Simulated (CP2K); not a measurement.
Checking a run of CP2K on LiHF2 (C2/m, 4 atoms in the cell). The aim is a self-consistent single point with DFT PBEsol, GPW, DZVP-MOLOPT-SR-GTH basis, GTH-PBE potentials (GTH_POTENTIALS).

Cell that was meant: a = 3.0426 Å, b = 3.0426 Å, c = 5.0156 Å, α = 116.20°, β = 116.20°, γ = 62.14°.

Part of the input:

```
    &END QS
    &MGRID
      CUTOFF 550
      REL_CUTOFF 10
      NGRIDS 5
    &END MGRID
    &SCF
```

The program printed (abridged):

```
 GLOBAL| Method name                                                        CP2K
   [... lines left out ...]
                           18                18.000                        1.000

 Number of electrons:                                                         18
 Number of occupied orbitals:                                                  9
 Number of molecular orbitals:                                                13

 Number of orbital functions:                                                 37
 Number of independent orbital functions:                                     37
 SCF WAVEFUNCTION OPTIMIZATION

  Step     Update method      Time    Convergence         Total energy    Change
     1 NoMix/Diag. 0.20E+00      -     0.81181074       -56.4054472746 -5.64E+01
     2 Broy./Diag. 0.20E+00      -     0.03824074       -54.1395855529  2.27E+00
     3 Broy./Diag. 0.20E+00      -     0.06535378       -55.7602089566 -1.62E+00
     4 Broy./Diag. 0.20E+00      -     0.02587897       -56.7369350293 -9.77E-01
     5 Broy./Diag. 0.20E+00      -     0.00965721       -56.4947304845  2.42E-01
     6 Broy./Diag. 0.20E+00      -     0.00140355       -56.5410955330 -4.64E-02
   [... 4 lines left out ...]
    11 Broy./Diag. 0.20E+00      -     0.00000919       -56.5468114436 -5.94E-06
    12 Broy./Diag. 0.20E+00      -     0.00000168       -56.5468308432 -1.94E-05
    13 Broy./Diag. 0.20E+00      -     0.00000132       -56.5468349423 -4.10E-06
    14 Broy./Diag. 0.20E+00      -     0.00000005       -56.5468348338  1.08E-07
  *** SCF run converged in    14 steps ***

  Overlap energy of the core charge distribution:               0.00000000000039
  Self energy of the core charge distribution:               -136.38247221850733
  Core Hamiltonian energy:                                     37.10095092052649
  Hartree energy:                                              54.13479608422040
  Exchange-correlation energy:                                -11.40010962004828
  Smearing free energy correction:                              0.00000000000000
  Fermi energy:                                                -0.00132758431166

  Total energy:                                               -56.54683483380833
  Total energy (extrapolated to sigma->0):                    -56.54683483380833

   [... lines left out ...]
 STRESS|                        x                   y                   z
 STRESS|      x        2.73861415806E+05   1.65639249766E+05  -1.53180959020E+05
 STRESS|      y        1.65639249766E+05   9.87476806341E+04  -9.22936142458E+04
 STRESS|      z       -1.53180959020E+05  -9.22936142458E+04  -1.55121572325E+04
 STRESS| 1/3 Trace                                             1.19032313069E+05
```

### Question
Is this run sound? If not, what is wrong?

### Answer
The run is not sound. The fault is REL_CUTOFF, which at 10 Ry is too low: it lets products of Gaussians be placed on too coarse levels of the multigrid, however fine the finest grid (CUTOFF) is. The density and potential grid has to resolve products of orbitals and any augmentation charge. To fix it, raise REL_CUTOFF; CUTOFF can stay as it is. The run converged in 14 iterations without an error; against the sound input the free energy drops by 289 meV/atom, the pressure goes from -3.39 to 11.90 GPa, the largest force goes from 0.326 to 1.212 eV/Å and the gap on the mesh goes from 7.944 to 7.755 eV.

An input that runs soundly differs in these lines (not the only fix; some lines may just follow from the change or write a value another way):
```diff
-      REL_CUTOFF 10
+      REL_CUTOFF 50
```

With that input, the run converged in 16 iterations: free energy E − TS -1537.5607 eV; top of the valence band (on the code's own zero) -2.32 eV; gap on the k-point mesh 7.94 eV; pressure -3.39 GPa; largest force (vector length) 0.326 eV/Å (DFT PBEsol, GPW, DZVP-MOLOPT-SR-GTH basis, GTH-PBE potentials (GTH_POTENTIALS)).

On the sound input: the starting cell comes from a database of computed structures (which also holds hypothetical and non-ambient phases and stackings), without a prior relaxation at this level. Its lattice was rescaled by a random factor within 2.5 % of one. Values carry the incompleteness of an atom-centred basis. The potentials were made for another functional than the one used. With a pressure of about -3 GPa the cell is away from its equilibrium volume at this level.
